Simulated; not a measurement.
A periodic model of amorphous Al24O36:

```xyz
60
Lattice="9.4609 -0.0197 -0.0039 -0.0197 8.6760 0.0749 -0.0039 0.0749 8.6097" Properties=species:S:1:pos:R:3 pbc="T T T"
Al     8.9938     2.0215     8.3856
Al     2.5280     0.3979     3.9000
Al     5.9838     1.9305     7.1412
Al     2.4441     6.3704     8.5814
Al     3.0702     3.6034     3.6152
Al     3.6820     4.3826     6.2952
Al     2.9251     7.2651     5.8646
Al     7.4642     1.9572     4.0361
Al     5.1443     0.3272     5.1578
Al     8.8901     5.8699     0.8555
Al     5.0567     1.7027     2.1335
Al     0.4760     8.6808     7.0232
Al     5.4762     5.7780     4.7649
Al     1.0484     2.3689     5.3237
Al     6.5995     7.4835     2.7941
Al     1.3120     6.3524     3.1169
Al     0.3592     3.3058     2.7342
Al     6.8292     4.4700     7.5320
Al     8.4116     6.1753     6.0498
Al     4.8852     8.5625     0.1711
Al     9.0688     0.1046     1.7217
Al     4.3706     3.6550     0.3258
Al     9.2147     8.1302     4.4473
Al     6.7545     4.3295     2.1234
O      5.6431     0.1868     7.1174
O      1.1318     6.2441     1.1770
O      6.3120     1.7267     5.3263
O      3.6354     7.4422     0.4190
O      6.0002     4.5725     0.5284
O      8.0714     7.1843     1.7305
O      1.6277     4.5735     3.0429
O      8.5443     4.4379     1.8845
O      9.3792     1.9892     1.5236
O      5.8565     7.5730     4.4829
O      1.6270     7.1889     7.1211
O      6.2370     5.6979     3.0697
O      4.2056     6.1275     6.1840
O      1.8917     2.1447     3.5559
O      4.2446     0.9457     3.5017
O      9.1494     0.2069     8.5415
O      4.7961     1.7793     0.2691
O      1.0249     0.4763     5.1762
O      5.1136     3.5440     7.0924
O      9.3573     6.3144     4.4445
O      6.5546     2.6423     2.6779
O      4.4231     4.3161     4.5440
O      6.8780     5.2692     5.8791
O      2.2719     3.6119     5.5768
O      8.5004     7.9383     6.1510
O      8.9768     2.8462     4.3328
O      4.0046     3.2913     2.0524
O      7.9733     0.3256     3.3841
O      5.8171     8.6658     1.7008
O      3.0717     4.7166     8.1504
O      2.6214     7.1152     4.1113
O      0.8953     8.2485     2.8884
O      0.6140     1.9393     7.0291
O      8.4377     5.4895     7.7824
O      7.4820     2.7391     7.7715
O      3.4434     0.2608     5.6707
```

Level of theory: PBE, scalar-relativistic without spin-orbit coupling (plane waves to 420 eV, PAW).

A CHGNet melt-quench gave the starting glass, which DFT then relaxed. O atoms were pushed apart under 1.9 Å during the dynamics, to hinder bonds among them. The hot cell started wider than the set density and was brought back towards it in steps. It is the lowest in DFT energy of 2 quenches. It is a model cell: composition and starting density were chosen by hand, and all elements were melted together. No dispersion term was used. A short ab initio anneal came between quench and relaxation. Its density started from a set value of 2.97 and ended at 2.88 g/cm³. The quench (nominally 280 K/ps over its main leg) was far faster than any real one, so the model tends to hold more defects than a real film. Values belong to this one cell and scatter from quench to quench. Volume and shape were free in the relaxation.

Neighbours within Al-Al 2.66 Å, Al-O 2.28 Å, O-O 1.58 Å count as bonded. Two cations that share two anions don't count as bonded, nor two that share one unless they lie closer than Al-Al 2.59 Å.

Give the coordination numbers, mean bond lengths and angles.


* **Mean coordination of Al by anions**: 4.71 (8 with 4, 15 with 5, 1 with 6)
* **Mean coordination of O**: 3.14 (1 with 2, 29 with 3, 6 with 4)
* **Mean Al-O bond**: 1.857 Å (spread 0.090 Å, 113 counted)
* **Bond angle at Al**: mean 106.7°, spread 23.7°
* **Bond angle at O**: mean 114.0°, spread 19.8°

List the pairs of like atoms that count as bonded by the rules above.

There are none by these rules.
